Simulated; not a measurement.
PbTiO3, response to strain

Take PbTiO3 in the cubic perovskite structure (space group Pm-3m, No. 221; a = 3.9192 Å) as the base. Axes: x, y, z lie along the cube axes.

Strains are applied to the cell and any free atomic positions relax; under biaxial strain the out-of-plane vector relaxes too; under stress the whole cell relaxes.

Computed with Kohn–Sham DFT with the PBEsol functional, run with PAW and 420 eV plane waves, spin-orbit coupling left out.

Notes on the quantities. energy relative to the base: free energy F.

```json
[
 {"change": "base", "energy relative to the base": "0 meV/atom", "band gap": "1.57 eV", "hole mass": "0.22 mₑ along k, 0.74 mₑ across (at X)", "gap character": "direct at X", "shortest interatomic distance": "1.960 Å"},
 {"change": "biaxial strain −3.61 %, plane normal [001], relaxed out of plane", "energy relative to the base": "+38 meV/atom", "band gap": "1.32 eV", "hole mass": "–", "gap character": "indirect, X → Γ", "shortest interatomic distance": "1.889 Å"},
 {"change": "biaxial strain −2.78 %, plane normal [110], relaxed out of plane", "energy relative to the base": "+22 meV/atom", "band gap": "1.29 eV", "hole mass": "–", "gap character": "direct at Z", "shortest interatomic distance": "1.905 Å"},
 {"change": "isotropic strain −2.62 %", "energy relative to the base": "+49 meV/atom", "band gap": "1.42 eV", "hole mass": "0.19 mₑ along k, 0.71 mₑ across (at X)", "gap character": "direct at X", "shortest interatomic distance": "1.908 Å"},
 {"change": "uniaxial strain ε_xx = −2.48 %", "energy relative to the base": "+8.1 meV/atom", "band gap": "1.42 eV", "hole mass": "0.20 mₑ along k, 0.67 mₑ across (at X)", "gap character": "indirect, Z → Γ", "shortest interatomic distance": "1.911 Å"},
 {"change": "uniaxial strain ε_yy = +0.78 %", "energy relative to the base": "+0.7 meV/atom", "band gap": "1.56 eV", "hole mass": "0.72 mₑ along x, 0.76 mₑ along y, 0.22 mₑ along z (at X)", "gap character": "indirect, X → Γ", "shortest interatomic distance": "1.960 Å"},
 {"change": "uniaxial strain ε_zz = −0.68 %", "energy relative to the base": "+0.6 meV/atom", "band gap": "1.53 eV", "hole mass": "0.22 mₑ along k, 0.73 mₑ across (at X)", "gap character": "direct at Z", "shortest interatomic distance": "1.946 Å"},
 {"change": "tensor shear ε_yz = +0.60 %", "energy relative to the base": "+0.6 meV/atom", "band gap": "1.56 eV", "hole mass": "0.22 mₑ along k, 0.74 mₑ across (at X)", "gap character": "indirect, S → Γ", "shortest interatomic distance": "1.960 Å"},
 {"change": "uniaxial stress, 5 GPa tension along x", "energy relative to the base": "+4.4 meV/atom", "band gap": "1.51 eV", "hole mass": "0.80 mₑ along x, 0.65 mₑ along y, 0.21 mₑ along z (at X)", "gap character": "indirect, X → Γ", "shortest interatomic distance": "1.947 Å"}
]
```

Spin-orbit coupling, missing from the scalar runs, can matter with Pb. Masses are band curvatures over ±0.01 Å⁻¹ around the edge. Along k means along the line from Γ to the band edge. Stability under load was not tested beyond the relaxation. The final runs are not spin-polarised. Many cubic perovskites are stable only at high temperature; tilts and polar distortions were not tested. This is not the structure that PbTiO3 has at room temperature and ambient pressure. k-point labels follow each cell's own Brillouin zone.
